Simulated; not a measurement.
Structure of amorphous Al30O49 on fcc Al (111) (periodic cell): The frame is taken from a snapshot of dynamics held at 300 K (mean kinetic temperature of the stretch 316 K), run with the CHGNet potential and a short-range wall. O atoms were pushed apart under 1.9 Å during the dynamics, to hinder bonds among them. The film was packed at a set density and make-up, and crystal atoms are held in the hot stages. The stretch lasted under a few ps.

```
CELL_PARAMETERS angstrom
      8.57429     0.00000     0.00000
      0.00000     9.90074     0.00000
      0.00000     0.00000    20.26694
ATOMIC_POSITIONS crystal
  Al 0.10235 0.20242 0.02039
  Al 0.29632 0.45376 0.99516
  Al 0.14378 0.71871 0.97379
  Al 0.32075 0.96697 0.00052
  Al 0.44879 0.20995 0.00138
  Al 0.66202 0.52301 0.01704
  Al 0.46947 0.71265 0.97564
  Al 0.67621 0.94782 0.97583
  Al 0.79937 0.24150 0.00854
  Al 0.00011 0.49175 0.01961
  Al 0.82575 0.72887 0.02658
  Al 0.96111 0.97503 0.98111
  Al 0.16666 0.08334 0.12995
  Al 0.00000 0.33333 0.12995
  Al 0.16666 0.58333 0.12995
  Al 0.00000 0.83333 0.12995
  Al 0.50000 0.08334 0.12995
  Al 0.33333 0.33333 0.12995
  Al 0.50000 0.58333 0.12995
  Al 0.33333 0.83333 0.12995
  Al 0.83333 0.08334 0.12995
  Al 0.66667 0.33333 0.12995
  Al 0.83333 0.58333 0.12995
  Al 0.66667 0.83333 0.12995
  Al 0.00000 0.00000 0.24509
  Al 0.16666 0.25000 0.24509
  Al 0.00000 0.50000 0.24509
  Al 0.16666 0.75001 0.24509
  Al 0.33333 0.00000 0.24509
  Al 0.50000 0.25000 0.24509
  Al 0.33333 0.50000 0.24509
  Al 0.50000 0.75001 0.24509
  Al 0.66667 0.00000 0.24509
  Al 0.83333 0.25000 0.24509
  Al 0.66667 0.50000 0.24509
  Al 0.83333 0.75001 0.24509
  Al 0.90734 0.12968 0.35467
  Al 0.11741 0.39474 0.38058
  Al 0.95018 0.69431 0.42185
  Al 0.16661 0.92915 0.41370
  Al 0.29598 0.16776 0.35011
  Al 0.45447 0.39396 0.35182
  Al 0.28731 0.65727 0.35753
  Al 0.41617 0.89764 0.35734
  Al 0.60904 0.13104 0.35598
  Al 0.78664 0.40619 0.34996
  Al 0.58453 0.64139 0.36057
  Al 0.73343 0.87307 0.37167
  Al 0.31932 0.52291 0.76259
  Al 0.90331 0.19661 0.71627
  Al 0.41706 0.90456 0.61562
  Al 0.59864 0.09933 0.66675
  Al 0.06061 0.75006 0.74017
  Al 0.01455 0.24837 0.88105
  Al 0.08696 0.99643 0.79439
  Al 0.31508 0.01996 0.51435
  Al 0.08653 0.50026 0.50827
  Al 0.02975 0.47404 0.66763
  Al 0.06956 0.99293 0.63451
  Al 0.39741 0.80316 0.77298
  Al 0.85068 0.53059 0.91173
  Al 0.39209 0.57374 0.57304
  Al 0.43248 0.99379 0.86835
  Al 0.50517 0.26410 0.77384
  Al 0.86302 0.77625 0.87852
  Al 0.82981 0.48441 0.77733
  Al 0.31291 0.26005 0.87633
  Al 0.36199 0.26342 0.47489
  Al 0.91134 0.97615 0.49315
  Al 0.72398 0.27592 0.45785
  Al 0.58059 0.77484 0.48764
  Al 0.73162 0.90064 0.60465
  Al 0.86686 0.25935 0.57196
  Al 0.60217 0.68281 0.67597
  Al 0.61991 0.39260 0.66106
  Al 0.73506 0.91402 0.76607
  Al 0.30730 0.30362 0.62836
  Al 0.73456 0.55936 0.54983
  O  0.00916 0.15434 0.79644
  O  0.20112 0.61187 0.55361
  O  0.82422 0.14888 0.51117
  O  0.71760 0.54163 0.63982
  O  0.73369 0.90215 0.45790
  O  0.14653 0.90552 0.95570
  O  0.48290 0.63399 0.74794
  O  0.00679 0.40402 0.58489
  O  0.04916 0.82888 0.46615
  O  0.00690 0.15845 0.64284
  O  0.92923 0.93004 0.58187
  O  0.93779 0.36855 0.72462
  O  0.77806 0.61985 0.83865
  O  0.48819 0.88318 0.93622
  O  0.44935 0.42240 0.61191
  O  0.32687 0.09013 0.93419
  O  0.42916 0.71994 0.62096
  O  0.22630 0.68269 0.78071
  O  0.74417 0.81268 0.69359
  O  0.30999 0.61185 0.93882
  O  0.08857 0.91907 0.71296
  O  0.34303 0.19226 0.55406
  O  0.75237 0.08402 0.74191
  O  0.46802 0.90784 0.52526
  O  0.72237 0.24086 0.63935
  O  0.37095 0.37853 0.80988
  O  0.02200 0.66079 0.90532
  O  0.41044 0.34089 0.94099
  O  0.89210 0.58768 0.49420
  O  0.27050 0.93869 0.81960
  O  0.54890 0.60298 0.51063
  O  0.92351 0.30520 0.40355
  O  0.45926 0.22123 0.69383
  O  0.71755 0.74815 0.56405
  O  0.11930 0.58047 0.40852
  O  0.63403 0.14329 0.96675
  O  0.17223 0.34933 0.46466
  O  0.55914 0.88570 0.80669
  O  0.81586 0.94038 0.90653
  O  0.64515 0.39535 0.74908
  O  0.73262 0.37741 0.53681
  O  0.49796 0.14172 0.83263
  O  0.02154 0.06616 0.42461
  O  0.34122 0.80116 0.03220
  O  0.22155 0.94787 0.58942
  O  0.95117 0.61475 0.71707
  O  0.22377 0.44440 0.69443
  O  0.93994 0.84901 0.79838
  O  0.92267 0.40094 0.85285
```

All values below come from PBE, scalar-relativistic without spin-orbit coupling (plane waves to 420 eV, PAW). Sampling: a 2×2×1 Γ-centred mesh; Fermi-Dirac width 0.1 eV; no spin polarisation.

Q: What static pressure (without the ions' kinetic part) does the frame have on this sampling and cutoff?

A: 3.41 GPa

Q: Give the DFT forces beside those of the CHGNet potential, and the mean absolute difference of the components.

A: 
```json
[
 {"atom": "Al1", "Fx": "-0.14", "Fy": "0.98", "Fz": "-0.20", "Fx CHGNet": "-0.26", "Fy CHGNet": "0.42", "Fz CHGNet": "0.02"},
 {"atom": "Al2", "Fx": "0.43", "Fy": "0.67", "Fz": "-0.47", "Fx CHGNet": "0.24", "Fy CHGNet": "0.33", "Fz CHGNet": "-0.11"},
 {"atom": "Al3", "Fx": "0.12", "Fy": "-0.19", "Fz": "-0.51", "Fx CHGNet": "-0.03", "Fy CHGNet": "-0.16", "Fz CHGNet": "-0.14"},
 {"atom": "Al4", "Fx": "-0.94", "Fy": "0.60", "Fz": "-0.19", "Fx CHGNet": "-0.49", "Fy CHGNet": "0.30", "Fz CHGNet": "-0.45"},
 {"atom": "Al5", "Fx": "0.76", "Fy": "-0.51", "Fz": "-0.03", "Fx CHGNet": "0.18", "Fy CHGNet": "-0.55", "Fz CHGNet": "0.02"},
 {"atom": "Al6", "Fx": "-0.22", "Fy": "-1.35", "Fz": "0.08", "Fx CHGNet": "-0.22", "Fy CHGNet": "-0.53", "Fz CHGNet": "0.00"},
 {"atom": "Al7", "Fx": "0.37", "Fy": "-0.88", "Fz": "0.15", "Fx CHGNet": "0.53", "Fy CHGNet": "-0.41", "Fz CHGNet": "-0.06"},
 {"atom": "Al8", "Fx": "-1.19", "Fy": "1.20", "Fz": "0.42", "Fx CHGNet": "-0.14", "Fy CHGNet": "0.50", "Fz CHGNet": "0.25"},
 {"atom": "Al9", "Fx": "-0.85", "Fy": "-0.19", "Fz": "-0.34", "Fx CHGNet": "-0.43", "Fy CHGNet": "0.04", "Fz CHGNet": "0.07"},
 {"atom": "Al10", "Fx": "-0.07", "Fy": "-0.90", "Fz": "1.21", "Fx CHGNet": "-0.12", "Fy CHGNet": "-0.46", "Fz CHGNet": "0.55"},
 {"atom": "Al11", "Fx": "0.32", "Fy": "1.46", "Fz": "-0.29", "Fx CHGNet": "0.38", "Fy CHGNet": "0.84", "Fz CHGNet": "-0.18"},
 {"atom": "Al12", "Fx": "1.11", "Fy": "0.15", "Fz": "0.50", "Fx CHGNet": "0.15", "Fy CHGNet": "0.14", "Fz CHGNet": "0.16"},
 {"atom": "Al13", "Fx": "0.06", "Fy": "-0.51", "Fz": "0.24", "Fx CHGNet": "0.11", "Fy CHGNet": "-0.25", "Fz CHGNet": "0.36"},
 {"atom": "Al14", "Fx": "-0.24", "Fy": "0.05", "Fz": "0.26", "Fx CHGNet": "-0.15", "Fy CHGNet": "0.03", "Fz CHGNet": "0.21"},
 {"atom": "Al15", "Fx": "0.07", "Fy": "-0.08", "Fz": "-0.17", "Fx CHGNet": "-0.04", "Fy CHGNet": "-0.09", "Fz CHGNet": "0.11"},
 {"atom": "Al16", "Fx": "-0.07", "Fy": "0.13", "Fz": "-0.16", "Fx CHGNet": "-0.02", "Fy CHGNet": "0.09", "Fz CHGNet": "0.05"},
 {"atom": "Al17", "Fx": "-0.08", "Fy": "-0.26", "Fz": "-0.63", "Fx CHGNet": "-0.09", "Fy CHGNet": "0.00", "Fz CHGNet": "0.00"},
 {"atom": "Al18", "Fx": "0.04", "Fy": "0.04", "Fz": "-0.75", "Fx CHGNet": "-0.01", "Fy CHGNet": "-0.01", "Fz CHGNet": "-0.05"},
 {"atom": "Al19", "Fx": "-0.29", "Fy": "-0.14", "Fz": "0.10", "Fx CHGNet": "-0.04", "Fy CHGNet": "-0.11", "Fz CHGNet": "0.19"},
 {"atom": "Al20", "Fx": "0.00", "Fy": "-0.41", "Fz": "-0.60", "Fx CHGNet": "0.00", "Fy CHGNet": "-0.10", "Fz CHGNet": "-0.27"},
 {"atom": "Al21", "Fx": "0.01", "Fy": "-0.14", "Fz": "-0.31", "Fx CHGNet": "0.07", "Fy CHGNet": "-0.01", "Fz CHGNet": "-0.11"},
 {"atom": "Al22", "Fx": "-0.07", "Fy": "-0.04", "Fz": "-0.45", "Fx CHGNet": "0.06", "Fy CHGNet": "0.01", "Fz CHGNet": "-0.13"},
 {"atom": "Al23", "Fx": "-0.03", "Fy": "-0.53", "Fz": "0.71", "Fx CHGNet": "0.04", "Fy CHGNet": "-0.38", "Fz CHGNet": "0.57"},
 {"atom": "Al24", "Fx": "-0.16", "Fy": "0.35", "Fz": "-0.10", "Fx CHGNet": "-0.04", "Fy CHGNet": "0.15", "Fz CHGNet": "0.21"},
 {"atom": "Al25", "Fx": "0.08", "Fy": "-0.25", "Fz": "-0.03", "Fx CHGNet": "0.10", "Fy CHGNet": "-0.09", "Fz CHGNet": "-0.04"},
 {"atom": "Al26", "Fx": "-0.38", "Fy": "0.27", "Fz": "-0.15", "Fx CHGNet": "-0.27", "Fy CHGNet": "0.23", "Fz CHGNet": "-0.43"},
 {"atom": "Al27", "Fx": "-0.08", "Fy": "0.11", "Fz": "0.50", "Fx CHGNet": "0.02", "Fy CHGNet": "-0.04", "Fz CHGNet": "-0.10"},
 {"atom": "Al28", "Fx": "-0.23", "Fy": "0.20", "Fz": "0.00", "Fx CHGNet": "-0.09", "Fy CHGNet": "0.13", "Fz CHGNet": "-0.11"},
 {"atom": "Al29", "Fx": "-0.19", "Fy": "0.01", "Fz": "-0.53", "Fx CHGNet": "-0.11", "Fy CHGNet": "0.12", "Fz CHGNet": "-0.52"},
 {"atom": "Al30", "Fx": "-0.10", "Fy": "-0.17", "Fz": "-0.36", "Fx CHGNet": "0.09", "Fy CHGNet": "-0.12", "Fz CHGNet": "-0.49"},
 {"atom": "Al31", "Fx": "-0.16", "Fy": "0.23", "Fz": "-0.35", "Fx CHGNet": "-0.14", "Fy CHGNet": "0.15", "Fz CHGNet": "-0.28"},
 {"atom": "Al32", "Fx": "-0.06", "Fy": "0.16", "Fz": "-0.06", "Fx CHGNet": "0.01", "Fy CHGNet": "0.08", "Fz CHGNet": "-0.23"},
 {"atom": "Al33", "Fx": "0.06", "Fy": "-0.46", "Fz": "-0.22", "Fx CHGNet": "0.05", "Fy CHGNet": "-0.18", "Fz CHGNet": "-0.16"},
 {"atom": "Al34", "Fx": "-0.19", "Fy": "-0.02", "Fz": "-0.97", "Fx CHGNet": "-0.07", "Fy CHGNet": "0.02", "Fz CHGNet": "-0.57"},
 {"atom": "Al35", "Fx": "-0.40", "Fy": "0.46", "Fz": "-0.66", "Fx CHGNet": "-0.22", "Fy CHGNet": "0.22", "Fz CHGNet": "-0.48"},
 {"atom": "Al36", "Fx": "0.05", "Fy": "-0.03", "Fz": "0.42", "Fx CHGNet": "-0.01", "Fy CHGNet": "0.01", "Fz CHGNet": "0.08"},
 {"atom": "Al37", "Fx": "1.27", "Fy": "0.18", "Fz": "1.03", "Fx CHGNet": "0.85", "Fy CHGNet": "0.07", "Fz CHGNet": "0.66"},
 {"atom": "Al38", "Fx": "-0.06", "Fy": "-0.25", "Fz": "-0.54", "Fx CHGNet": "0.26", "Fy CHGNet": "-0.29", "Fz CHGNet": "0.05"},
 {"atom": "Al39", "Fx": "-0.32", "Fy": "-0.57", "Fz": "0.78", "Fx CHGNet": "-0.27", "Fy CHGNet": "-0.32", "Fz CHGNet": "0.59"},
 {"atom": "Al40", "Fx": "-0.75", "Fy": "0.79", "Fz": "-0.23", "Fx CHGNet": "-0.65", "Fy CHGNet": "0.65", "Fz CHGNet": "-0.09"},
 {"atom": "Al41", "Fx": "0.43", "Fy": "-0.89", "Fz": "0.27", "Fx CHGNet": "0.13", "Fy CHGNet": "-0.42", "Fz CHGNet": "0.34"},
 {"atom": "Al42", "Fx": "0.61", "Fy": "0.41", "Fz": "0.98", "Fx CHGNet": "0.32", "Fy CHGNet": "0.20", "Fz CHGNet": "0.49"},
 {"atom": "Al43", "Fx": "-0.86", "Fy": "-0.59", "Fz": "0.25", "Fx CHGNet": "-0.50", "Fy CHGNet": "-0.36", "Fz CHGNet": "0.04"},
 {"atom": "Al44", "Fx": "0.98", "Fy": "-0.05", "Fz": "-0.16", "Fx CHGNet": "0.65", "Fy CHGNet": "0.07", "Fz CHGNet": "-0.11"},
 {"atom": "Al45", "Fx": "-0.67", "Fy": "0.19", "Fz": "0.37", "Fx CHGNet": "-0.42", "Fy CHGNet": "0.12", "Fz CHGNet": "0.21"},
 {"atom": "Al46", "Fx": "0.14", "Fy": "0.42", "Fz": "-0.32", "Fx CHGNet": "-0.04", "Fy CHGNet": "0.16", "Fz CHGNet": "0.28"},
 {"atom": "Al47", "Fx": "0.81", "Fy": "-0.22", "Fz": "0.16", "Fx CHGNet": "0.45", "Fy CHGNet": "-0.09", "Fz CHGNet": "0.09"},
 {"atom": "Al48", "Fx": "0.01", "Fy": "0.06", "Fz": "-1.21", "Fx CHGNet": "0.11", "Fy CHGNet": "-0.22", "Fz CHGNet": "-0.70"},
 {"atom": "Al49", "Fx": "0.20", "Fy": "0.30", "Fz": "0.22", "Fx CHGNet": "0.01", "Fy CHGNet": "0.19", "Fz CHGNet": "-0.05"},
 {"atom": "Al50", "Fx": "0.08", "Fy": "0.39", "Fz": "0.78", "Fx CHGNet": "-0.08", "Fy CHGNet": "-0.14", "Fz CHGNet": "0.35"},
 {"atom": "Al51", "Fx": "-0.72", "Fy": "-1.80", "Fz": "1.35", "Fx CHGNet": "0.38", "Fy CHGNet": "-0.40", "Fz CHGNet": "0.07"},
 {"atom": "Al52", "Fx": "0.96", "Fy": "-1.14", "Fz": "-0.66", "Fx CHGNet": "0.56", "Fy CHGNet": "-0.98", "Fz CHGNet": "-0.35"},
 {"atom": "Al53", "Fx": "-0.40", "Fy": "-0.13", "Fz": "1.02", "Fx CHGNet": "-0.07", "Fy CHGNet": "0.30", "Fz CHGNet": "0.49"},
 {"atom": "Al54", "Fx": "-0.03", "Fy": "0.56", "Fz": "-0.49", "Fx CHGNet": "-0.07", "Fy CHGNet": "0.14", "Fz CHGNet": "-0.22"},
 {"atom": "Al55", "Fx": "0.62", "Fy": "-1.42", "Fz": "0.17", "Fx CHGNet": "0.42", "Fy CHGNet": "-1.01", "Fz CHGNet": "-0.03"},
 {"atom": "Al56", "Fx": "-0.82", "Fy": "0.24", "Fz": "-0.68", "Fx CHGNet": "-0.58", "Fy CHGNet": "0.66", "Fz CHGNet": "-0.26"},
 {"atom": "Al57", "Fx": "-0.82", "Fy": "0.34", "Fz": "0.26", "Fx CHGNet": "-0.48", "Fy CHGNet": "0.21", "Fz CHGNet": "0.56"},
 {"atom": "Al58", "Fx": "-0.04", "Fy": "0.30", "Fz": "-0.22", "Fx CHGNet": "0.17", "Fy CHGNet": "0.32", "Fz CHGNet": "-0.53"},
 {"atom": "Al59", "Fx": "-0.93", "Fy": "-0.10", "Fz": "0.31", "Fx CHGNet": "-0.88", "Fy CHGNet": "0.16", "Fz CHGNet": "0.44"},
 {"atom": "Al60", "Fx": "-1.45", "Fy": "-0.25", "Fz": "-1.08", "Fx CHGNet": "-0.99", "Fy CHGNet": "-0.50", "Fz CHGNet": "-0.34"},
 {"atom": "Al61", "Fx": "1.04", "Fy": "-0.72", "Fz": "-0.60", "Fx CHGNet": "0.35", "Fy CHGNet": "-0.27", "Fz CHGNet": "-0.19"},
 {"atom": "Al62", "Fx": "-0.03", "Fy": "1.97", "Fz": "-1.69", "Fx CHGNet": "-0.29", "Fy CHGNet": "1.05", "Fz CHGNet": "-1.29"},
 {"atom": "Al63", "Fx": "0.12", "Fy": "-0.14", "Fz": "-0.10", "Fx CHGNet": "0.09", "Fy CHGNet": "-0.23", "Fz CHGNet": "-0.26"},
 {"atom": "Al64", "Fx": "0.93", "Fy": "1.52", "Fz": "1.33", "Fx CHGNet": "0.80", "Fy CHGNet": "0.71", "Fz CHGNet": "0.74"},
 {"atom": "Al65", "Fx": "1.12", "Fy": "-1.55", "Fz": "-0.63", "Fx CHGNet": "0.56", "Fy CHGNet": "-0.89", "Fz CHGNet": "-0.32"},
 {"atom": "Al66", "Fx": "0.47", "Fy": "0.01", "Fz": "1.01", "Fx CHGNet": "0.19", "Fy CHGNet": "0.02", "Fz CHGNet": "0.57"},
 {"atom": "Al67", "Fx": "0.12", "Fy": "-0.48", "Fz": "0.36", "Fx CHGNet": "-0.13", "Fy CHGNet": "-0.57", "Fz CHGNet": "-0.09"},
 {"atom": "Al68", "Fx": "-0.02", "Fy": "1.15", "Fz": "-2.17", "Fx CHGNet": "-0.02", "Fy CHGNet": "0.54", "Fz CHGNet": "-1.28"},
 {"atom": "Al69", "Fx": "0.07", "Fy": "0.08", "Fz": "-0.84", "Fx CHGNet": "0.00", "Fy CHGNet": "0.18", "Fz CHGNet": "-0.31"},
 {"atom": "Al70", "Fx": "-0.37", "Fy": "-0.23", "Fz": "0.96", "Fx CHGNet": "-0.12", "Fy CHGNet": "-0.05", "Fz CHGNet": "0.54"},
 {"atom": "Al71", "Fx": "1.20", "Fy": "1.03", "Fz": "0.37", "Fx CHGNet": "0.82", "Fy CHGNet": "0.36", "Fz CHGNet": "0.39"},
 {"atom": "Al72", "Fx": "1.32", "Fy": "-0.37", "Fz": "0.80", "Fx CHGNet": "0.17", "Fy CHGNet": "0.20", "Fz CHGNet": "0.92"},
 {"atom": "Al73", "Fx": "0.64", "Fy": "1.03", "Fz": "2.50", "Fx CHGNet": "0.90", "Fy CHGNet": "0.99", "Fz CHGNet": "2.21"},
 {"atom": "Al74", "Fx": "-0.24", "Fy": "0.10", "Fz": "-0.44", "Fx CHGNet": "0.00", "Fy CHGNet": "-0.01", "Fz CHGNet": "-0.45"},
 {"atom": "Al75", "Fx": "0.50", "Fy": "-1.12", "Fz": "-0.35", "Fx CHGNet": "0.06", "Fy CHGNet": "-0.67", "Fz CHGNet": "-0.14"},
 {"atom": "Al76", "Fx": "0.67", "Fy": "-0.40", "Fz": "-0.13", "Fx CHGNet": "0.23", "Fy CHGNet": "-0.13", "Fz CHGNet": "-0.22"},
 {"atom": "Al77", "Fx": "-0.48", "Fy": "-1.17", "Fz": "1.15", "Fx CHGNet": "-0.29", "Fy CHGNet": "-1.14", "Fz CHGNet": "0.67"},
 {"atom": "Al78", "Fx": "0.27", "Fy": "0.74", "Fz": "-1.10", "Fx CHGNet": "0.38", "Fy CHGNet": "0.74", "Fz CHGNet": "-0.83"},
 {"atom": "O79", "Fx": "-0.20", "Fy": "0.03", "Fz": "-0.15", "Fx CHGNet": "-0.23", "Fy CHGNet": "0.55", "Fz CHGNet": "-0.02"},
 {"atom": "O80", "Fx": "0.39", "Fy": "-1.49", "Fz": "-0.12", "Fx CHGNet": "0.15", "Fy CHGNet": "-0.97", "Fz CHGNet": "-0.30"},
 {"atom": "O81", "Fx": "0.29", "Fy": "-1.59", "Fz": "-0.80", "Fx CHGNet": "-0.02", "Fy CHGNet": "-1.29", "Fz CHGNet": "-1.30"},
 {"atom": "O82", "Fx": "-0.81", "Fy": "0.55", "Fz": "0.59", "Fx CHGNet": "-0.41", "Fy CHGNet": "0.38", "Fz CHGNet": "0.29"},
 {"atom": "O83", "Fx": "0.57", "Fy": "-0.13", "Fz": "0.94", "Fx CHGNet": "0.06", "Fy CHGNet": "0.10", "Fz CHGNet": "0.53"},
 {"atom": "O84", "Fx": "-1.03", "Fy": "-1.45", "Fz": "0.04", "Fx CHGNet": "-0.59", "Fy CHGNet": "-0.86", "Fz CHGNet": "0.06"},
 {"atom": "O85", "Fx": "1.65", "Fy": "0.42", "Fz": "-1.05", "Fx CHGNet": "1.07", "Fy CHGNet": "0.26", "Fz CHGNet": "-0.54"},
 {"atom": "O86", "Fx": "0.61", "Fy": "-0.08", "Fz": "0.54", "Fx CHGNet": "0.14", "Fy CHGNet": "0.02", "Fz CHGNet": "0.35"},
 {"atom": "O87", "Fx": "-0.94", "Fy": "-0.09", "Fz": "-0.24", "Fx CHGNet": "-0.59", "Fy CHGNet": "-0.11", "Fz CHGNet": "0.09"},
 {"atom": "O88", "Fx": "0.33", "Fy": "0.60", "Fz": "0.02", "Fx CHGNet": "-0.09", "Fy CHGNet": "0.62", "Fz CHGNet": "0.01"},
 {"atom": "O89", "Fx": "-0.99", "Fy": "0.39", "Fz": "-0.80", "Fx CHGNet": "-0.67", "Fy CHGNet": "-0.06", "Fz CHGNet": "-0.57"},
 {"atom": "O90", "Fx": "-0.80", "Fy": "-0.17", "Fz": "-0.30", "Fx CHGNet": "-0.63", "Fy CHGNet": "-0.08", "Fz CHGNet": "-0.01"},
 {"atom": "O91", "Fx": "-0.59", "Fy": "0.53", "Fz": "-0.35", "Fx CHGNet": "-0.38", "Fy CHGNet": "-0.05", "Fz CHGNet": "-0.33"},
 {"atom": "O92", "Fx": "0.78", "Fy": "-0.14", "Fz": "0.11", "Fx CHGNet": "0.30", "Fy CHGNet": "0.01", "Fz CHGNet": "-0.03"},
 {"atom": "O93", "Fx": "0.58", "Fy": "0.69", "Fz": "-0.23", "Fx CHGNet": "0.84", "Fy CHGNet": "0.56", "Fz CHGNet": "-0.24"},
 {"atom": "O94", "Fx": "1.11", "Fy": "1.39", "Fz": "-0.27", "Fx CHGNet": "1.01", "Fy CHGNet": "0.53", "Fz CHGNet": "-0.07"},
 {"atom": "O95", "Fx": "1.48", "Fy": "-0.15", "Fz": "1.70", "Fx CHGNet": "0.51", "Fy CHGNet": "-0.10", "Fz CHGNet": "1.30"},
 {"atom": "O96", "Fx": "-0.59", "Fy": "0.35", "Fz": "-0.28", "Fx CHGNet": "-0.53", "Fy CHGNet": "0.07", "Fz CHGNet": "0.28"},
 {"atom": "O97", "Fx": "-1.01", "Fy": "0.28", "Fz": "-0.41", "Fx CHGNet": "-0.41", "Fy CHGNet": "-0.05", "Fz CHGNet": "-0.37"},
 {"atom": "O98", "Fx": "0.58", "Fy": "0.80", "Fz": "1.26", "Fx CHGNet": "0.11", "Fy CHGNet": "0.41", "Fz CHGNet": "0.38"},
 {"atom": "O99", "Fx": "0.61", "Fy": "0.50", "Fz": "-1.49", "Fx CHGNet": "0.50", "Fy CHGNet": "0.26", "Fz CHGNet": "-0.69"},
 {"atom": "O100", "Fx": "-0.32", "Fy": "0.11", "Fz": "1.85", "Fx CHGNet": "-0.28", "Fy CHGNet": "0.17", "Fz CHGNet": "1.02"},
 {"atom": "O101", "Fx": "-1.52", "Fy": "-0.24", "Fz": "-1.07", "Fx CHGNet": "-0.62", "Fy CHGNet": "0.09", "Fz CHGNet": "-0.44"},
 {"atom": "O102", "Fx": "0.57", "Fy": "-0.38", "Fz": "0.96", "Fx CHGNet": "0.47", "Fy CHGNet": "-0.33", "Fz CHGNet": "0.05"},
 {"atom": "O103", "Fx": "0.55", "Fy": "-0.01", "Fz": "0.71", "Fx CHGNet": "0.51", "Fy CHGNet": "0.02", "Fz CHGNet": "0.49"},
 {"atom": "O104", "Fx": "-0.66", "Fy": "0.28", "Fz": "-0.20", "Fx CHGNet": "-0.47", "Fy CHGNet": "0.74", "Fz CHGNet": "-0.02"},
 {"atom": "O105", "Fx": "-1.38", "Fy": "1.08", "Fz": "-0.25", "Fx CHGNet": "-0.33", "Fy CHGNet": "0.69", "Fz CHGNet": "-0.09"},
 {"atom": "O106", "Fx": "0.17", "Fy": "1.00", "Fz": "1.22", "Fx CHGNet": "0.09", "Fy CHGNet": "0.68", "Fz CHGNet": "0.23"},
 {"atom": "O107", "Fx": "1.63", "Fy": "-0.45", "Fz": "-0.95", "Fx CHGNet": "1.31", "Fy CHGNet": "-0.18", "Fz CHGNet": "-0.69"},
 {"atom": "O108", "Fx": "0.17", "Fy": "-0.49", "Fz": "-0.21", "Fx CHGNet": "0.10", "Fy CHGNet": "-0.47", "Fz CHGNet": "-0.04"},
 {"atom": "O109", "Fx": "-2.05", "Fy": "-1.61", "Fz": "0.05", "Fx CHGNet": "-1.27", "Fy CHGNet": "-0.95", "Fz CHGNet": "0.04"},
 {"atom": "O110", "Fx": "-1.00", "Fy": "1.14", "Fz": "-0.54", "Fx CHGNet": "-0.51", "Fy CHGNet": "0.42", "Fz CHGNet": "-0.25"},
 {"atom": "O111", "Fx": "-1.48", "Fy": "0.19", "Fz": "-1.41", "Fx CHGNet": "-1.12", "Fy CHGNet": "0.48", "Fz CHGNet": "-1.01"},
 {"atom": "O112", "Fx": "-0.48", "Fy": "0.55", "Fz": "0.13", "Fx CHGNet": "-0.13", "Fy CHGNet": "-0.33", "Fz CHGNet": "0.02"},
 {"atom": "O113", "Fx": "0.14", "Fy": "-0.32", "Fz": "0.04", "Fx CHGNet": "-0.11", "Fy CHGNet": "-0.36", "Fz CHGNet": "0.31"},
 {"atom": "O114", "Fx": "0.77", "Fy": "-0.65", "Fz": "0.92", "Fx CHGNet": "0.30", "Fy CHGNet": "-0.33", "Fz CHGNet": "0.13"},
 {"atom": "O115", "Fx": "0.33", "Fy": "1.25", "Fz": "1.56", "Fx CHGNet": "-0.06", "Fy CHGNet": "0.80", "Fz CHGNet": "0.74"},
 {"atom": "O116", "Fx": "0.62", "Fy": "-0.09", "Fz": "1.07", "Fx CHGNet": "0.14", "Fy CHGNet": "-0.21", "Fz CHGNet": "0.54"},
 {"atom": "O117", "Fx": "0.25", "Fy": "0.21", "Fz": "-0.09", "Fx CHGNet": "0.16", "Fy CHGNet": "0.00", "Fz CHGNet": "0.20"},
 {"atom": "O118", "Fx": "0.24", "Fy": "-0.21", "Fz": "0.49", "Fx CHGNet": "0.31", "Fy CHGNet": "0.11", "Fz CHGNet": "0.47"},
 {"atom": "O119", "Fx": "-0.51", "Fy": "0.30", "Fz": "-1.68", "Fx CHGNet": "-0.48", "Fy CHGNet": "0.26", "Fz CHGNet": "-1.45"},
 {"atom": "O120", "Fx": "-0.72", "Fy": "1.58", "Fz": "0.09", "Fx CHGNet": "-0.52", "Fy CHGNet": "1.08", "Fz CHGNet": "0.49"},
 {"atom": "O121", "Fx": "-0.33", "Fy": "-1.16", "Fz": "-0.34", "Fx CHGNet": "-0.25", "Fy CHGNet": "-0.67", "Fz CHGNet": "-0.09"},
 {"atom": "O122", "Fx": "-0.59", "Fy": "-0.84", "Fz": "1.18", "Fx CHGNet": "-0.56", "Fy CHGNet": "-0.34", "Fz CHGNet": "0.46"},
 {"atom": "O123", "Fx": "2.80", "Fy": "0.35", "Fz": "-1.18", "Fx CHGNet": "2.05", "Fy CHGNet": "-0.40", "Fz CHGNet": "-0.79"},
 {"atom": "O124", "Fx": "0.19", "Fy": "-1.35", "Fz": "-0.57", "Fx CHGNet": "-0.04", "Fy CHGNet": "-1.19", "Fz CHGNet": "-0.18"},
 {"atom": "O125", "Fx": "0.36", "Fy": "-0.51", "Fz": "-1.11", "Fx CHGNet": "0.32", "Fy CHGNet": "-0.03", "Fz CHGNet": "-0.30"},
 {"atom": "O126", "Fx": "-1.60", "Fy": "0.52", "Fz": "1.85", "Fx CHGNet": "-0.71", "Fy CHGNet": "0.21", "Fz CHGNet": "1.07"},
 {"atom": "O127", "Fx": "-1.12", "Fy": "0.28", "Fz": "-0.04", "Fx CHGNet": "-0.40", "Fy CHGNet": "0.17", "Fz CHGNet": "-0.29"}
]
```
(forces in eV/Å)
Mean absolute difference 0.298 eV/Å against an r.m.s. DFT component of 0.75 eV/Å.
